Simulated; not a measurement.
Consider a 16-atom cell of ZnGe(P,As)2 started in the chalcopyrite structure, site fractions P 0.500, As 0.500, short-range order -0.33 among the nearest mixed sites of the first mixed sublattice (0 is random, a negative value favours unlike neighbours), space group P222_1 at the end, an ordered arrangement that its symmetry holds. Its start:

```xyz
16
Lattice="5.6355 0.0000 0.0000 0.0000 5.6316 0.0000 0.0000 0.0000 11.1049" Properties=species:S:1:pos:R:3 pbc="T T T"
Zn     0.0882     0.0006     0.0000
Zn     2.7296     2.8152     5.5525
Zn     0.0882     2.8152     2.7762
Zn     2.7296     0.0006     8.3286
Ge     0.0896     0.0011     5.5525
Ge     2.7281     2.8147     0.0001
Ge     2.7281     0.0011     2.7762
Ge     0.0896     2.8147     8.3286
P      1.3971     1.4079     6.9405
As     4.2161     4.2237     1.3881
As     4.2266     1.4044     9.7168
P      1.4089     4.2451     4.1643
P      1.4206     1.4079     1.3881
As     4.2372     4.2237     6.9405
As     4.2266     1.4114     4.1643
P      1.4089     4.2023     9.7168
```

Computed with PBE (plane waves to 420 eV, PAW). Scalar-relativistic, without spin–orbit coupling; PBE gaps are too small against experiment. Its k-point mesh 4×4×2, Fermi–Dirac width 0.01 eV.

Problem. Predict the alloy's volume, bond lengths and gap.

Solution. 
```
Quantity                                                                                        Result
---------------------------------------------------------  -------------------------------------------
volume per atom                                                                               21.91 Å³
P–Zn bonds (within 1.22 times the sum of covalent radii)   2.394 Å on average, from 2.390 to 2.398 (8)
As–Zn bonds (within 1.22 times the sum of covalent radii)  2.469 Å on average, from 2.463 to 2.474 (8)
As–Ge bonds (within 1.22 times the sum of covalent radii)  2.454 Å on average, from 2.451 to 2.457 (8)
Ge–P bonds (within 1.22 times the sum of covalent radii)   2.381 Å on average, from 2.380 to 2.383 (8)
PBE gap over the mesh and listed points off it                                                 0.49 eV
```
